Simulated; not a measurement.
Zr2InN (P6_3/mmc), PBEsol, DFPT electron-phonon coupling, linearised Boltzmann equation. Phonon-limited resistivity 28.7 μΩ·cm at 300 K, current-weighted mean free path 8.1 nm.

Problem. Estimate the resistivity of a 20 nm square wire with diffuse walls from ρ ≈ ρ₀(1 + 3ℓ/4d).

Solution. 1 + 0.75 × 8.1/20 = 1.30, so ρ ≈ 37.4 μΩ·cm and a line 1 μm long has 935 Ω. The formula is the free-electron limit for d well above ℓ; grain boundaries add to it. Zr2InN is hexagonal, so its resistivity and mean free path depend on the current's direction; the estimates here treat it as isotropic.

Problem. What is the classical skin depth at 100 GHz (nonmagnetic, μ₀ = 1.257×10⁻⁶ H/m)?

Solution. δ = √(ρ/(π f μ₀)) = 853 nm.

A metal at this level (no band gap). Only scattering by harmonic phonons is included (no impurities, grain boundaries, electron-electron scattering or thermal expansion). Spin-orbit coupling is left out. Halving the electron mesh (28x28x8) moves the resistivity by up to 10 % at 300 K, the mean free path by up to 5 %. Smearing 0.20 eV; phonons on a 5x5x1 q mesh, which this run doesn't test.

Computed structure with no diffraction record at hand here (it may be known, metastable or hypothetical): Zr2InN (P6_3/mmc).
